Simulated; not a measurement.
**Lattice parameter c of Al4C3 (R-3m, No. 166) at several levels of theory**

No measured value is used here.

| level (code) | value (Å) |
|---|---|
| LDA | 24.772 |
| PBE | 25.124 |
| PBE-D4 | 24.909 |
| r²SCAN | 24.947 |
| HSE06 | 24.933 |
| Hartree–Fock | 25.043 |

Cutoffs and k meshes differ between the levels. The program's density-functional and Hartree–Fock values are scalar-relativistic unless marked +SOC, with PAW data made under PBE.

The program is an electronic-structure code.
